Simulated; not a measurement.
We consider LaSF (P4/nmm, No. 129, 6 atoms in the cell; start mp-5394), described by PBEsol (PAW).

Run with plane-wave cutoff 500 eV, 10×10×6 k mesh (along the axes of the cell as run), Fermi–Dirac smearing 0.05 eV, scalar-relativistic PAW data made under PBE.

Cell (relaxed at this level):

```
CELL_PARAMETERS angstrom
      4.00402     0.00000     0.00000
      0.00000     4.00402     0.00000
      0.00000     0.00000     6.90141
ATOMIC_POSITIONS crystal
  La 0.00000 0.50000 0.76967
  La 0.50000 0.00000 0.23033
  S  0.50000 0.00000 0.65003
  S  0.00000 0.50000 0.34997
  F  0.50000 0.50000 0.00000
  F  0.00000 0.00000 0.00000
```

Task: Estimate the band gap that the calculation returns.

Result: 
band gap: 1.28 eV (on the SCF k mesh)

Note: the relaxation could not lower the start's symmetry, so the cell can be a saddle point above a distorted one.

Spin–orbit coupling is not included.

Static lattice: no zero-point or thermal effects.

The result took very roughly 120 core-seconds.

A start named mp-… is a Materials Project structure, which need not be a measured phase.

The program is a first-principles code.
